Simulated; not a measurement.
Starting structure for a constructed model of the (111) surface of fcc Ir, (√3x√3)R30° layer of I, one a cell, on the site that continues the host's stacking (bottom of the slab: a bare face, its two planes held).

```
CELL_PARAMETERS angstrom
      4.10580     2.37048     0.00000
     -4.10580     2.37048     0.00000
      0.00000     0.00000    30.00000
ATOMIC_POSITIONS crystal
  Ir 0.00000 0.66667 0.27283
  Ir 0.33333 0.33333 0.27283
  Ir 0.66667 0.00000 0.27283
  Ir 0.00000 0.33333 0.34733
  Ir 0.33333 0.00000 0.34733
  Ir 0.66667 0.66667 0.34733
  Ir 0.00000 0.00000 0.42183
  Ir 0.33333 0.66667 0.42183
  Ir 0.66667 0.33333 0.42183
  Ir 0.00000 0.66667 0.49633
  Ir 0.33333 0.33333 0.49633
  Ir 0.66667 0.00000 0.49633
  Ir 0.00000 0.33333 0.57082
  Ir 0.33333 0.00000 0.57082
  Ir 0.66667 0.66667 0.57082
  Ir 0.00000 0.00000 0.64532
  Ir 0.33333 0.66667 0.64532
  Ir 0.66667 0.33333 0.64532
  I  0.00000 0.66667 0.72717
```

Calculation: PBE (plane waves to 420 eV, PAW).

Slab: 19 atoms, 13.6 Å thick at the start with caps and adatoms (thin: gaps and levels are the slab's own); k 9x9x1, smearing 0.1 eV, dipole-corrected; 6 atoms held, the rest relaxed; start symmetry kept, larger cells not searched; no spin, no spin-orbit, no U. Held atoms (counted from 1): 1, 2, 3, 4, 5, 6.

Which atoms move most when this structure relaxes, how far, and what energy is gained?

the energy falls by 0.16 eV. It is one candidate, not shown to be the stable structure of the face. Moves over a fifth of the largest (Å, atoms counted from 1):

```tsv
atom	Δx	Δy	Δz
I19	0.00	0.00	-0.25
Ir16	-0.02	0.01	-0.06
Ir17	0.02	0.01	-0.06
Ir18	0.00	-0.03	-0.06
```

Path of the relaxation:

```json
[
 {"step": "1", "E − E_final (eV)": "0.161", "largest force component (eV/Å)": "0.906"},
 {"step": "2", "E − E_final (eV)": "0.065", "largest force component (eV/Å)": "0.624"},
 {"step": "3", "E − E_final (eV)": "0.003", "largest force component (eV/Å)": "0.125"},
 {"step": "4", "E − E_final (eV)": "0.003", "largest force component (eV/Å)": "0.128"},
 {"step": "5", "E − E_final (eV)": "0.000", "largest force component (eV/Å)": "0.023"},
 {"step": "6", "E − E_final (eV)": "0.000", "largest force component (eV/Å)": "0.006"}
]
```
